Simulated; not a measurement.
## A computed series for Nb3Ga: pressure series

Consider Nb₃Ga in the A15 (Cr3Si type) structure (space group Pm-3n, No. 223).

```cif
data_Ga2Nb6
_chemical_formula_sum 'Nb6 Ga2'
_space_group_name_H-M_alt 'Pm-3n'
_space_group_IT_number 223
_space_group_name_Hall '-P 4n 2 3'
_cell_length_a 5.12011
_cell_length_b 5.12011
_cell_length_c 5.12011
_cell_angle_alpha 90.000
_cell_angle_beta 90.000
_cell_angle_gamma 90.000
loop_
_atom_site_label
_atom_site_type_symbol
_atom_site_symmetry_multiplicity
_atom_site_Wyckoff_symbol
_atom_site_fract_x
_atom_site_fract_y
_atom_site_fract_z
_atom_site_occupancy
Nb1 Nb 6 c 0.00000 0.50000 0.25000 1
Ga1 Ga 2 a 0.00000 0.00000 0.00000 1
```

Cell and atoms are relaxed at each pressure.

The values are results of plane-wave PAW DFT at the PBEsol level (unnamed code 420 eV), no spin-orbit coupling, not measurements.

Notes on the quantities. enthalpy: H = E + PV relative to the base's energy.

```csv
case,enthalpy,volume per atom
base,–,16.78 Å³
pressure 0.3 GPa,+0.03 eV/atom,16.75 Å³
pressure 0.7 GPa,+0.07 eV/atom,___
pressure 1.5 GPa,+0.16 eV/atom,___
pressure 3 GPa,+0.31 eV/atom,16.51 Å³
pressure 5 GPa,+0.52 eV/atom,___
pressure 7.5 GPa,+0.77 eV/atom,___
```

Question: Complete the table.

Answer: 
- pressure 0.7 GPa, volume per atom: 16.71 Å³
- pressure 1.5 GPa, volume per atom: 16.64 Å³
- pressure 5 GPa, volume per atom: 16.33 Å³
- pressure 7.5 GPa, volume per atom: 16.13 Å³

Load acts through the strain it causes; cell and atoms are relaxed under it. Stability against distortions was not tested. Competing high-pressure phases were not computed. The final runs are not spin-polarised.
